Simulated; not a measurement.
## Response to strain in TlBr

Take TlBr in the CsCl type structure (space group Pm-3m, No. 221; a = 3.840 Å) as the base. Axes: x, y, z lie along the cube axes.

Strains are applied to the cell and any free atomic positions relax; under biaxial strain the out-of-plane vector relaxes too.

Method: Kohn–Sham DFT with the LDA functional, run with PAW and 420 eV plane waves, spin-orbit coupling left out.

Computed cases, in order: biaxial strain −2.50 %, plane normal [111], relaxed out of plane; biaxial strain −2.08 %, plane normal [111], relaxed out of plane; biaxial strain −1.67 %, plane normal [111], relaxed out of plane; biaxial strain −1.25 %, plane normal [111], relaxed out of plane; biaxial strain −0.83 %, plane normal [111], relaxed out of plane; biaxial strain −0.42 %, plane normal [111], relaxed out of plane; the unstrained base; biaxial strain +0.42 %, plane normal [111], relaxed out of plane; biaxial strain +0.83 %, plane normal [111], relaxed out of plane; biaxial strain +1.25 %, plane normal [111], relaxed out of plane; biaxial strain +1.67 %, plane normal [111], relaxed out of plane; biaxial strain +2.08 %, plane normal [111], relaxed out of plane; biaxial strain +2.50 %, plane normal [111], relaxed out of plane.

**Question.** Between which two neighbouring cases does the gap turn between direct and indirect?

**Answer.** Between biaxial strain −1.67 %, plane normal [111], relaxed out of plane (1.26 eV, indirect, L → T) and biaxial strain −1.25 %, plane normal [111], relaxed out of plane (1.32 eV, direct at L). The whole series: biaxial strain −2.50 %, plane normal [111], relaxed out of plane: 1.15 eV, indirect, L → T; biaxial strain −2.08 %, plane normal [111], relaxed out of plane: 1.21 eV, indirect, L → T; biaxial strain −1.67 %, plane normal [111], relaxed out of plane: 1.26 eV, indirect, L → T; biaxial strain −1.25 %, plane normal [111], relaxed out of plane: 1.32 eV, direct at L; biaxial strain −0.83 %, plane normal [111], relaxed out of plane: 1.34 eV, direct at L; biaxial strain −0.42 %, plane normal [111], relaxed out of plane: 1.35 eV, direct at L; the unstrained base: 1.37 eV, direct at X; biaxial strain +0.42 %, plane normal [111], relaxed out of plane: 1.38 eV, direct at L; biaxial strain +0.83 %, plane normal [111], relaxed out of plane: 1.39 eV, direct at L; biaxial strain +1.25 %, plane normal [111], relaxed out of plane: 1.40 eV, direct at L; biaxial strain +1.67 %, plane normal [111], relaxed out of plane: 1.41 eV, direct at L; biaxial strain +2.08 %, plane normal [111], relaxed out of plane: 1.42 eV, direct at L; biaxial strain +2.50 %, plane normal [111], relaxed out of plane: 1.43 eV, direct at L.

With Tl present, leaving out spin-orbit coupling can change the band edges. Stability against distortions was not tested. k-point labels follow each cell's own Brillouin zone.
